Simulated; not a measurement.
The starting structures come from a database of crystals and need not be the phases stable at ambient conditions.

 Where the default PAW files enter, the runs use the earlier of the program's two default sets.

Input:

```yaml
crystal:
  lattice:
    - [3.65429, 0.00000, 0.00000]
    - [-1.82714, 3.16470, 0.00000]
    - [1.82714, -1.05490, 2.98371]
  atoms:
    - { symbol: Be, position: [0.00000, 0.00000, 0.00000] }
    - { symbol: Se, position: [0.25000, 0.75000, 0.25000] }
```

Space group of this cell: F-43m, zinc blende. The cell is taken as given; by PBEsol its mean pressure is -1.7 GPa.

The current runs along the normal of the first two printed vectors, the (111) plane. All runs by the program, plane waves and PAW, without spin-orbit coupling; the base is PBEsol.

| run | mean pressure (GPa) | gap (eV) | mid-gap κ (1/Å) |
|---|---|---|---|
| base | -1.7 | 2.52 | 0.184 |
| all lengths scaled by 0.98 | 3.2 | … | … |
| all lengths scaled by 1.02 | -5.6 | 2.63 | 0.182 |
| lda in place of pbesol | -3.9 | … | … |
| lengths across the current scaled by 0.98, ions clamped | 1.5 | 2.39 | 0.179 |
| lengths across the current scaled by 1.02, ions clamped | -4.4 | … | … |
| lengths along the current scaled by 0.97, ions clamped | 0.7 | 2.37 | 0.194 |
| lengths along the current scaled by 1.03, ions clamped | -3.7 | 2.53 | 0.176 |

### Question
Fill in the missing entries.

### Answer

- all lengths scaled by 0.98, gap (eV): 2.38
- all lengths scaled by 0.98, mid-gap κ (1/Å): 0.183
- lda in place of pbesol, gap (eV): 2.51
- lda in place of pbesol, mid-gap κ (1/Å): 0.183
- lengths across the current scaled by 1.02, ions clamped, gap (eV): 2.55
- lengths across the current scaled by 1.02, ions clamped, mid-gap κ (1/Å): 0.189
